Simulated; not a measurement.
Start from Ti in the hcp (Mg type) structure (space group P6_3/mmc, No. 194; relaxed with 0.1 eV smearing).

```yaml
crystal:
  lattice:
    - [2.93950, 0.00000, 0.00000]
    - [-1.46975, 2.54568, 0.00000]
    - [0.00000, 0.00000, 4.65386]
  atoms:
    - { symbol: Ti, position: [0.33333, 0.66667, 0.75000] }
    - { symbol: Ti, position: [0.66667, 0.33333, 0.25000] }
```

Cartesian axes are those of the cell as printed.

Method: PBE, without spin-orbit coupling, earlier PAW set.

Before the change:

The pressure comes out as 0.0 GPa and the band gap is zero.

Modification: strain tensor (xx, yy, zz, yz, xz, xy) = (−2.24, +0.50, +0.19, −0.45, +0.50, −0.34) %; the atoms relax in the strained cell.

Question: Estimate the effect on the largest internal atomic displacement.

Answer: The largest internal atomic displacement is 0.030 Å.

Question: Estimate the effect on the energy relative to the base.

Answer: The energy rises by 4.0 meV/atom.

Question: Estimate the effect on the pressure.

Answer: The pressure (mean of the normal stresses, compression positive) goes from zero to 1.8 GPa.

Question: How does this affect the band gap?

Answer: The band gap stays zero.

No phonon test of stability was made. All final runs are without spin polarisation.
